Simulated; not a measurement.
Unnamed-code run on VSe2 (P3m1, 3 atoms in the cell): self-consistent single point.

Method: LDA (PW92), default PAW files made with PBE (plane waves; the unnamed code).

The change in words: lattice scaled by 0.98; kpoints.mp_grid.grid: 11 11 5 → 8 8 4; scf.occupations.width: 0.1 eV → 0.05 eV. Reference geometry:
```
VSe2
1.0
    3.40918     0.00000     0.00000
   -1.70459     2.95244     0.00000
    0.00000     0.00000     6.31796
V Se
1 2
Direct
  0.00000   0.00000   0.00791
  0.66667   0.33333   0.75873
  0.33333   0.66667   0.24127
```
Moments meant for the start (each program seeds them in its own way; μB, in the order of the atoms V Se Se): 2.0 0.0 0.0.

Reference input (self-consistent single point, DFT, LDA (PW92), plane waves, default PAW files made with PBE): basis.ecutwfc = 420 eV; kpoints.mp_grid.grid = 11 11 5; hamiltonian.xc = lda; hamiltonian.pseudopotentials = {kind: paw} (the program's default PAW files); magnetization.spin_polarized = true; scf.occupations.method = gaussian; scf.occupations.width = 0.1 eV. This run's input differs from it in these lines:

Unnamed-code input:
```diff
@@ -3,9 +3,9 @@
   lattice:
-    - [3.409178, 0.000000, 0.000000]
-    - [-1.704589, 2.952436, 0.000000]
-    - [0.000000, 0.000000, 6.317961]
+    - [3.340994, 0.000000, 0.000000]
+    - [-1.670497, 2.893387, 0.000000]
+    - [0.000000, 0.000000, 6.191602]
   atoms:
-    - { symbol: V, position_ang: [0.000000, 0.000000, 0.050000], spin: 2.0 }
-    - { symbol: Se, position_ang: [1.704591, 0.984144, 4.793627] }
-    - { symbol: Se, position_ang: [-0.000002, 1.968292, 1.524334] }
+    - { symbol: V, position_ang: [0.000000, 0.000000, 0.049000], spin: 2.0 }
+    - { symbol: Se, position_ang: [1.670499, 0.964461, 4.697754] }
+    - { symbol: Se, position_ang: [-0.000002, 1.928926, 1.493848] }
 basis:
@@ -13,3 +13,3 @@
 kpoints:
-  mp_grid: { grid: [11, 11, 5] }
+  mp_grid: { grid: [8, 8, 4] }
 hamiltonian:
@@ -20,3 +20,3 @@
 scf:
-  occupations: { method: gaussian, width: 0.1 eV }
+  occupations: { method: gaussian, width: 0.05 eV }
 output:
```

Output, abridged:

```
SCF iter   1: F=—  HF=-13629.700247 eV  |F-HF|=—  |Δ(HF+E_count)|=         —  Δρ=5.98e-2 (↑4.32e-2 ↓5.98e-2)  dr2=5.02e0  dr2_m=1.18e0  M=0.611 μB ∫|m|=0.717 μB  β_m=0.30  ethr=3.10e-3  ⟨swp⟩=5.9  Hψ=7683  notcnv=0
Mixer restart at iter 1: flushing history
all-band conjugate gradients solve this SCF's bands
preconditioner: auto → Kerker (q_TF=auto, 2.602 Å⁻¹)
spin=Collinear: Kerker preconditioning applied to the charge; magnetization (m = ρ↑ − ρ↓) channel mixes plain (no charge-response kernel on spin).
   [... lines left out ...]
SCF iter  12: F=—  HF=-13629.066368 eV  |F-HF|=—  |Δ(HF+E_count)|=   5.81e-8  Δρ=4.80e-6 (↑4.80e-6 ↓4.29e-6)  dr2=9.69e-8  dr2_m=8.82e-11  M=0.587 μB ∫|m|=0.673 μB  β_m=0.89  ethr=3.03e-9  ⟨swp⟩=3.0  Hψ=3562  notcnv=0  defer=139
SCF iter  13: F=-13629.066368 eV  HF=-13629.066368 eV  |F-HF|=2.05e-8  |Δ(HF+E_count)|=   4.40e-9  Δρ=2.65e-6 (↑2.11e-6 ↓2.65e-6)  dr2=2.31e-8  dr2_m=5.60e-11  M=0.587 μB ∫|m|=0.673 μB  ethr=2.15e-10  ⟨swp⟩=8.2  Hψ=9393  notcnv=0
SCF 1 converged in 13 iterations: F = -13629.066368 eV  dr2 = 2.31e-8
Magnetization: 0.5872 μB (22.7936 up, 22.2064 down)
Absolute magnetization: 0.6723 μB (∫|ρ↑−ρ↓|, with the PAW one-centre terms)
Spin contamination: 0.0091 ħ² per cell (⟨S²⟩ above its minimum at these occupations)
Per-site moments (μB) at R_I (Å): [(0.5028370599889592, 0.9941450610431001), (-0.016241333087446158, 1.0188940901052417), (-0.0027579814176428986, 0.9941450610431001)]
Free energy (F): -13629.066368 eV
Internal energy: -13629.064638 eV  (E = F + TS)
E sigma→0 (E₀):  -13629.065503 eV
Entropy (-TS):   -0.001730 eV (-0.577 meV/atom)
Fermi energy:    10.484720 eV
--- Forces (eV/Å), atoms counted from 1 ---
  atom   1  V      0.00000000    -0.00000000    -0.81189697
  atom   2  Se     0.00000000     0.00000000    -0.13406351
  atom   3  Se     0.00000000    -0.00000000     0.94594181
--- Stress (GPa, compression-positive) ---
       -2.790983       0.000000       0.000000
        0.000000      -2.790983      -0.000000
        0.000000      -0.000000       2.321921
  P = ⅓ Tr σ = -1.0867 GPa (-10.867 kbar)
  The stress holds the Pulay correction. Without it, at fixed plane waves, as pw.x and ABINIT print it: P = -1.1301 GPa
```

The run converged in 13 iterations. Against the reference run the free energy goes down by 30.7 meV/atom, the pressure goes from -6.40 to -1.09 GPa, the largest force goes from 0.694 to 0.946 eV/Å and the size of the net moment hardly changes (0.18 to 0.20 μB/atom).

The starting cell comes from a database of computed structures (which also holds hypothetical and non-ambient phases and stackings), without a prior relaxation at this level. Its lattice was rescaled by up to half a per cent. One atom was moved a little off its site on purpose. For this run, on top of that: lattice scaled by 0.98. With one magnetic atom in the cell only a parallel order is possible. The unnamed code's pressure includes its estimate of the finite-basis (Pulay) stress.
